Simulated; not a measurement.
Band offset of AlP/GaAs (111) on GaAs by the potential line-up, from a (111) superlattice of 9 double layers of AlP and 9 of GaAs (both in the zinc blende type), in-plane lattice that of GaAs; the cell holds Al9P9Ga9As9. Offsets are the edge of GaAs less that of AlP.

Methods: PBE (plane waves to 420 eV, PAW); HSE06 (plane waves to 420 eV, PAW). Geometries and values that name no level are of the first. Spin–orbit coupling is left out; PBE gaps are too small against experiment. Its k-point mesh 9×9×1, Fermi–Dirac width 0.01 eV. HSE06 ran on meshes of its own (6×6×2); its edges and gaps are taken over the mesh and over extra points off it, mostly where PBE has its edges.

```
quantity (eV)                                          AlP   GaAs
---------------------------------------------------  -----  -----
valence edge over the bulk's mean potential (HSE06)  2.008  1.192
conduction edge over the same (HSE06)                4.072  2.192
```

In the superlattice the mean electrostatic potential energy in GaAs lies +1.475 eV against that in AlP (PBE).

Q: Work out the offsets and the type of alignment.

A: Valence: 1.192 − (2.008) + (+1.475) = +0.659 eV. Conduction: 2.192 − (4.072) + (+1.475) = -0.405 eV. The junction is type I (straddling).
